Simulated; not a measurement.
Substrate model: beta-cristobalite SiO2(111) with single silanols, 2x2 cell, lowest Si atoms H-capped and held; cell 10.3 x 10.3 Å at 60°; in-plane lattice constant set by hand; about 7 Å thick over its heavy atoms, 24 atoms held. Calculation: PBE-D3(BJ) (plane waves to 420 eV, PAW). Sampling: 1x1x1 k points. The slab states are spin-polarised. Results hold for this slab, coverage and mesh. No zero-point or entropy terms are included. Relaxed states are local minima reached from one prepared geometry each.

End state of this step: O abstracts the H of a surface OH group. Atoms near the product:

```csv
atom,x (Å),y (Å),z (Å)
Si(12),7.362,4.522,7.632
O(21),4.051,1.095,7.078
O(29),5.978,5.339,7.462
O(34),6.636,0.673,7.507
O(36),7.400,3.154,6.745
O(50),7.528,4.051,9.230
H(51),6.091,3.074,10.410
O(52),2.599,4.204,9.215
H(53),3.512,3.952,9.443
O(54),4.964,-0.191,9.272
O(a0),5.666,3.429,9.600
```

Problem. What energy does it take to move OH into the gas, one a cell, with the surface relaxed behind it, and, from the table, what is its closest contact to the surface before it leaves?

Solution. 1.05 eV. Its closest contact to the surface is O(a0) to O(50) at 2.00 Å. That is much longer than a peroxide O–O bond: the energy is for OH held loosely beside the surface Si–O radical, not for breaking the more stable Si–O–O–H that the two radicals can form by pairing their spins. PBE tends to overbind such stretched contacts between radicals, so the value may be too high.

The cristobalite slab is an idealised model of a hydroxylated silica surface, not a relaxed bulk phase.
